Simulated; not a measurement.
Step 2 of the relaxation of C vacancy + C vacancy + S interstitial in diamond, charge 0: positions (Å) and forces (eV/Å). The numbers are results of PBE, PAW (plane waves to 420 eV), not measurements. 2×2×2 shifted k-points, no spin polarisation. The relaxation began from host sites, with small random moves.

```
63
Lattice="7.1431 0.0000 0.0000 0.0000 7.1431 0.0000 0.0000 0.0000 7.1431" Properties=species:S:1:pos:R:3:forces:R:3 pbc="T T T"
C     -0.1055     1.7749     1.7556   -0.3513   -0.6844    0.8792
C      0.8654     2.6225     2.6392    0.8964    0.9092   -0.0401
C      1.7576    -0.1321     1.7694    0.3757    0.2064    0.0669
C      1.7802     1.7517    -0.1230   -0.4392    1.1697    0.4694
C      2.6514     0.8632     2.6379   -0.7901    0.5478    0.3948
C      2.6528     2.6547     0.8834    0.0452   -1.0398   -0.4258
C     -0.0304     0.0077     3.5647    1.3404   -0.2688    0.7601
C      0.0091     1.8145     5.3180   -0.8729    1.1948    0.9785
C      0.8780     0.9248     4.4844    0.5260   -1.3931   -1.6293
C      0.9017     2.7120     6.1951    0.4435   -0.2626    0.3631
C      1.8221     0.0194     5.3141    0.1588   -0.8370    0.6495
C      1.7707     1.7949     3.5629   -0.3223   -1.2037   -0.9306
C      2.7065     0.9157     6.2148    0.3148   -0.8567   -0.5548
C      2.6720     2.6728     4.4225    0.4131    0.7660    0.6970
C      0.0019     3.5924     0.0006   -0.0317   -0.8729   -0.1881
C      0.0015     5.3143     1.8203   -0.4671    0.6283   -0.1552
C      0.8790     4.4422     0.8787    1.0700    0.3035    0.4760
C      0.8826     6.1952     2.7124    0.5746    0.4864   -0.4775
C      1.8090     3.5243     1.7621   -1.9042    0.6132    0.2907
C      1.8301     5.3244    -0.0049   -0.2589    0.0870   -0.5296
C      2.6778     4.4356     2.6623    0.1158    0.1990    0.3625
C      2.7041     6.1838     0.8972   -0.1549    0.9219   -0.1410
C     -0.0042     3.5731     3.5665   -0.5134   -0.2399   -0.2235
C      0.0466     5.3753     5.3945   -1.1698    0.9708   -0.4593
C      0.8883     4.4750     4.4724    1.1837   -0.3423   -0.3775
C      1.0148     6.2692     6.2507    0.1848   -0.0977    0.3191
C      1.8125     3.5957     5.3205   -0.7042   -0.5525    0.4126
C      1.7974     5.3310     3.5750   -0.3847    0.1081    0.1348
C      2.7066     4.4511     6.2342   -0.1553    0.1466    0.3033
C      2.7080     6.2309     4.4437   -0.5077    0.9829    0.1036
C      3.6011    -0.0151    -0.0160   -0.7248    0.6359    0.8010
C      3.5379     1.7733     1.7821    0.5285   -0.2031   -0.6146
C      4.4707     0.8824     0.8946   -0.6864    0.5674   -0.2680
C      4.4490     2.6786     2.6770   -0.2429   -0.0248    0.1502
C      5.2936     0.0123     1.8380    1.9686   -0.8450   -0.6000
C      5.3541     1.8335    -0.0087   -0.7426   -0.2463    0.1150
C      6.2140     0.8780     2.7185   -0.8073    1.4191   -0.8607
C      6.2179     2.6932     0.9007   -0.2914    0.9488    0.0178
C      3.5655     0.0048     3.5557    0.0338   -0.9599    0.2485
C      3.5771     1.8055     5.3313    0.0903   -0.4394    0.2057
C      4.4587     0.8931     4.4711    0.2838    0.7895   -0.0108
C      4.4554     2.6974     6.2383   -0.0076    0.0462    0.2953
C      5.3945     0.0253     5.3900    0.0624   -0.3098   -0.0109
C      5.3315     1.8083     3.5939    0.4407   -0.7342   -0.4223
C      6.2741     1.0261     6.2733    0.0931   -0.6053   -0.5456
C      6.2407     2.6991     4.4527    0.1128   -0.0084    0.0919
C      3.5600     3.5570     0.0037    0.5040    0.3235   -0.7982
C      3.5776     5.3415     1.7919    0.2310   -0.3613   -0.1660
C      4.4662     4.4678     0.8922    0.1736    0.2567    0.3679
C      4.4528     6.2449     2.6870   -0.3163    0.0470    0.3827
C      5.3237     3.5906     1.8056    0.7880   -0.4109   -0.7251
C      5.3997     5.4125    -0.0029    0.2694   -0.6900    0.6744
C      6.2436     4.4634     2.6912   -0.0739   -0.3948    0.1764
C      6.2740     6.2776     1.0014   -0.4789   -0.0913    0.3955
C      3.5794     3.5787     3.5691   -0.3568   -0.3840   -0.3646
C      3.5980     5.3728     5.3637    0.1652   -0.4818   -0.2101
C      4.4750     4.4696     4.4619   -0.0393    0.2570    0.3062
C      4.5031     6.2612     6.2654   -0.1059    0.4067   -0.5711
C      5.3557     3.5886     5.3613    0.4814    0.3018    0.0615
C      5.3697     5.3694     3.5895   -0.3701   -0.1714   -0.3363
C      6.2754     4.4937     6.2649   -0.2894    0.0800   -0.1816
C      6.2555     6.2645     4.4629    0.4623    0.1030    1.3216
S      0.4467     0.4556     0.4587    0.2293   -0.4113   -0.4553
```

The cell's energy here lies 0.62 eV above the relaxed end, reached after 4 steps.
